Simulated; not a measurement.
Consider the following.

```yaml
crystal:
  lattice:
    - [3.27715, 0.00000, 0.00000]
    - [0.00000, 12.72515, 0.00000]
    - [1.63858, 0.00000, 2.83810]
  atoms:
    - { symbol: Mo, position: [0.66667, 0.25000, 0.66667] }
    - { symbol: Mo, position: [0.33333, 0.75000, 0.33333] }
    - { symbol: Se, position: [0.33333, 0.11845, 0.33333] }
    - { symbol: Se, position: [0.66667, 0.88155, 0.66667] }
    - { symbol: Se, position: [0.66667, 0.61845, 0.66667] }
    - { symbol: Se, position: [0.33333, 0.38155, 0.33333] }
```

The cell was relaxed by PBE-D3(BJ); by r2SCAN it stands under a pressure of 2.7 GPa.

Transport runs along the normal of the first two printed cell vectors, the (100) plane of the conventional cell.

The gap is the functional's own, uncorrected, and κ follows it; spin-orbit coupling is left out. Mid-gap means the computed energy nearest the middle.

### Question
Predict the band gap and the smallest decay constant κ at mid-gap from the program with r2SCAN.

### Answer
Gap 0.88 eV on a 10×4×10 mesh; κ = 0.208 1/Å, at (0.200, 0.000) of the in-plane reciprocal vectors. At the zone centre the slowest state has κ = 0.25 1/Å.
